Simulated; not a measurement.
Starting structure for O on the 1x1 (110) surface of tetragonal MoSi2 (cut with top plane Mo + 2 Si), one in a 1x1 cell, started at the site 'hollow Mo-Si-Si #2'.

Host crystal: tetragonal MoSi2, a metal or without a clear band gap (PBE).

```xyz
13
Lattice="4.5463 0.0000 0.0000 2.2699 3.9391 0.0000 0.0000 0.0000 26.0000" Properties=species:S:1:pos:R:3 pbc="T T T"
Mo     3.4081     1.9696     9.6828
Si     5.7102     3.2999     9.5893
Si     1.1060     0.6392     9.5893
Mo     0.0000     0.0000    11.8804
Si     2.2824     1.3190    11.8437
Si     4.5338     2.6201    11.8437
Mo     3.4081     1.9696    14.1196
Si     5.6906     3.2886    14.1563
Si     1.1257     0.6505    14.1563
Mo     0.0000     0.0000    16.3172
Si     2.3021     1.3304    16.4107
Si     4.5141     2.6087    16.4107
O      3.0185     2.6438    18.0107
```

Method: PBE (plane waves to 420 eV, PAW).

Model: 13-atom slab, 6.8 Å thick at the start under the adsorbate (thin: gaps and levels are the slab's own), 8x8x1 mesh, Fermi-Dirac 0.1 eV, dipole correction, 6 atoms held, the rest relaxed; held to the start's symmetry, so lower structures may exist; no spin, no spin-orbit, no U, no dispersion correction. Held atoms (counted from 1): 1, 2, 3, 4, 5, 6.

Question: Which atoms move most when this structure relaxes, how far, and what energy is gained?

Answer: the energy falls by 1.19 eV. At the end it is bonded to Mo + 2 Si. In PBE it is, or lies within 0.03 eV of, the lowest of the starts that converged. Moves over a fifth of the largest (Å, atoms counted from 1):

```
atom    Δx     Δy     Δz
----  ----  -----  -----
O13   0.18  -0.31  -0.42
Si11  0.06  -0.15   0.01
Si12  0.10  -0.13   0.01
```

Path of the relaxation:

```tsv
step	E − E_final (eV)	largest force component (eV/Å)
1	1.188	3.971
2	0.420	2.301
3	0.072	0.586
4	0.017	0.382
5	0.001	0.052
6	0.000	0.043
7	0.000	0.008
```
